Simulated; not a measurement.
Results of HSE06 (plane waves, PAW) for GeS2 (I-42d, No. 122, 6 atoms in the cell; start mp-7582).

Numerical settings: plane-wave cutoff 500 eV, 6×6×6 k mesh, gaussian smearing 0.02 eV, scalar-relativistic PAW data made under PBE.

Cell (relaxed with r²SCAN):

```xyz
6
Lattice="-2.8435 2.8435 4.4991 2.8435 -2.8435 4.4991 2.8435 2.8435 -4.4991" Properties=species:S:1:pos:R:3 pbc="T T T"
Ge     0.0000     0.0000     0.0000
Ge     0.0000     2.8435     2.2495
S      1.4217     1.5485     3.3743
S      1.5485    -1.4217     5.6238
S      1.4217     1.2950    -1.1248
S      1.2950     4.2652     1.1248
```

**Question.** Give the computed band gap.

**Answer.** 
- band gap = 3.73 eV (on the SCF k mesh)

Note: cell and atoms aren't relaxed at this level (largest force component 0.09 eV/Å).

Spin–orbit coupling is not included.

A start named mp-… is a Materials Project structure, which need not be a measured phase.
